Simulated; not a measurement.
## Response to strain in Rh

Base system: Rh in the fcc (Cu type) structure (space group Fm-3m, No. 225; a = 3.802 Å; relaxed with 0.1 eV smearing). Axes: x, y, z lie along the cube axes.

Strains are applied to the cell and any free atomic positions relax.

Calculations: r2SCAN (plane waves to 500 eV, PAW, without spin-orbit coupling).

Candidates:
(a) uniaxial strain ε_zz = +3.00 %
(b) uniaxial strain ε_zz = +1.50 %
(c) uniaxial strain ε_zz = +1.00 %

Notes on the quantities. energy relative to the base: free energy F.

Order them by energy relative to the base, lowest first.

(c) uniaxial strain ε_zz = +1.00 % (+1.9 meV/atom), (b) uniaxial strain ε_zz = +1.50 % (+4.1 meV/atom), (a) uniaxial strain ε_zz = +3.00 % (+16 meV/atom)

Whether these cells are dynamically stable was not tested. The final runs are not spin-polarised. Rh lies near a magnetic instability that expansion can trigger; it was not tested.

The program is a code for electronic structure.
